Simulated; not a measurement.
Subject: the surface energy of the Ir(111) slab, the mean of its two faces. Reaction: 6 Ir (fcc) → cell A.

A: a slab of Ir (fcc, Fm-3m) cut along (111), 6 atoms, hexagonal cell of 2.74 Å (6.5 Å²), symmetry P-3m1, 11.1 Å thick under 16 Å of vacuum, in-plane vectors held at the crystal's; planes from bottom to top: Ir × 6; all atoms within 0.5 Å of the crystal's sites, so no reconstruction; spin state with PBE: run without spin.

The program with PAW potentials; structures come from PBE relaxations, nuclei static, no net charge. The program runs with its PAW set soft_1. Other levels take these structures. The lattices are those relaxed with PBE, so at other levels the solids can be strained, which adds to the spread. A dispersion term (D3(BJ), or D4 for r2SCAN) was computed beside these levels and is taken off wherever the name lacks it. The runs are scalar-relativistic, without spin-orbit coupling.

Measured surface energy, not of this face alone: 3.00 J/m² (average face, approximate extrapolation to 0 K; as tabulated in arXiv:mtrl-th/9602003). It is no value for one ideal face, so it sets the scale and ranks no level.

Question: What do the levels (PBE, LDA, PBEsol, RPBE, r2SCAN) give beside the measured value?

Answer: 
| Level | computed (J/m²) | computed less measured |
|---|---|---|
| PBE | 2.31 | -0.69 |
| LDA | 2.89 | -0.11 |
| PBEsol | 2.73 | -0.27 |
| RPBE | 2.07 | -0.93 |
| r2SCAN | 2.57 | -0.43 |

The levels span 0.82 J/m², from RPBE (2.07) to LDA (2.89).
